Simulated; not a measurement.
Partial pair distribution functions of a relaxed model of amorphous Ta$_{16}$O$_{39}$, broadened by 0.06 Å; density 7.57 g/cm³. These are PBE, scalar-relativistic without spin-orbit coupling (plane waves to 420 eV, PAW) values and carry that method's errors. The usual formal charges leave 2 electrons over, so the level spacing at the Fermi energy parts defect or band states and needn't be the band gap.

A CHGNet melt-quench gave the starting glass, which DFT then relaxed. O atoms were pushed apart under 1.9 Å during the dynamics, to hinder bonds among them. It is the lowest in DFT energy of 2 quenches. It is a model cell: composition and starting density were chosen by hand, and all elements were melted together. No dispersion term was used. A short ab initio anneal came between quench and relaxation. Its density started from a set value of 7.57 and ended at 7.57 g/cm³. Cooling (nominally 95 K/ps over its main leg) ran many orders faster than in experiment, which tends to leave more defects and strain. A cell of this size samples the disorder only roughly. The volume was held where the preparation left it, at a PBE pressure of 3.2 GPa. Stress components on the final sampling reach 3.7 GPa. On a 2×2×2 Γ-centred mesh force components of up to 0.18 eV/Å stay, since the relaxation ran on the zone centre alone.

```json
[
 {"r (Å)": "1.60", "g Ta-O": "0.00", "g Ta-Ta": "0.00", "g O-O": "0.00"},
 {"r (Å)": "1.70", "g Ta-O": "0.22", "g Ta-Ta": "0.00", "g O-O": "0.00"},
 {"r (Å)": "1.80", "g Ta-O": "2.91", "g Ta-Ta": "0.00", "g O-O": "0.00"},
 {"r (Å)": "1.90", "g Ta-O": "7.52", "g Ta-Ta": "0.00", "g O-O": "0.00"},
 {"r (Å)": "2.00", "g Ta-O": "6.28", "g Ta-Ta": "0.00", "g O-O": "0.00"},
 {"r (Å)": "2.10", "g Ta-O": "3.49", "g Ta-Ta": "0.00", "g O-O": "0.00"},
 {"r (Å)": "2.20", "g Ta-O": "1.56", "g Ta-Ta": "0.00", "g O-O": "0.01"},
 {"r (Å)": "2.30", "g Ta-O": "0.37", "g Ta-Ta": "0.00", "g O-O": "0.17"},
 {"r (Å)": "2.40", "g Ta-O": "0.05", "g Ta-Ta": "0.00", "g O-O": "0.60"},
 {"r (Å)": "2.50", "g Ta-O": "0.00", "g Ta-Ta": "0.00", "g O-O": "1.14"},
 {"r (Å)": "2.60", "g Ta-O": "0.00", "g Ta-Ta": "0.00", "g O-O": "2.07"},
 {"r (Å)": "2.70", "g Ta-O": "0.05", "g Ta-Ta": "0.00", "g O-O": "2.67"},
 {"r (Å)": "2.80", "g Ta-O": "0.17", "g Ta-Ta": "0.01", "g O-O": "3.00"},
 {"r (Å)": "2.90", "g Ta-O": "0.09", "g Ta-Ta": "0.22", "g O-O": "2.53"},
 {"r (Å)": "3.00", "g Ta-O": "0.18", "g Ta-Ta": "0.39", "g O-O": "1.78"},
 {"r (Å)": "3.10", "g Ta-O": "0.17", "g Ta-Ta": "1.07", "g O-O": "1.39"},
 {"r (Å)": "3.20", "g Ta-O": "0.11", "g Ta-Ta": "1.88", "g O-O": "0.84"},
 {"r (Å)": "3.30", "g Ta-O": "0.49", "g Ta-Ta": "1.48", "g O-O": "0.58"},
 {"r (Å)": "3.40", "g Ta-O": "0.68", "g Ta-Ta": "1.31", "g O-O": "0.59"},
 {"r (Å)": "3.50", "g Ta-O": "0.37", "g Ta-Ta": "1.02", "g O-O": "0.72"},
 {"r (Å)": "3.60", "g Ta-O": "0.68", "g Ta-Ta": "2.40", "g O-O": "0.78"},
 {"r (Å)": "3.70", "g Ta-O": "1.13", "g Ta-Ta": "3.61", "g O-O": "1.07"},
 {"r (Å)": "3.80", "g Ta-O": "0.99", "g Ta-Ta": "2.43", "g O-O": "0.80"},
 {"r (Å)": "3.90", "g Ta-O": "1.15", "g Ta-Ta": "1.56", "g O-O": "0.79"},
 {"r (Å)": "4.00", "g Ta-O": "1.30", "g Ta-Ta": "0.69", "g O-O": "0.87"},
 {"r (Å)": "4.10", "g Ta-O": "1.42", "g Ta-Ta": "0.44", "g O-O": "0.68"},
 {"r (Å)": "4.20", "g Ta-O": "1.38", "g Ta-Ta": "0.67", "g O-O": "0.72"},
 {"r (Å)": "4.30", "g Ta-O": "1.49", "g Ta-Ta": "0.80", "g O-O": "0.62"},
 {"r (Å)": "4.40", "g Ta-O": "1.97", "g Ta-Ta": "0.50", "g O-O": "0.59"},
 {"r (Å)": "4.50", "g Ta-O": "1.72", "g Ta-Ta": "0.43", "g O-O": "0.72"},
 {"r (Å)": "4.60", "g Ta-O": "1.23", "g Ta-Ta": "0.12", "g O-O": "0.90"}
]
```

Within 2.44 Å each Ta has 5.56 O neighbours on average.
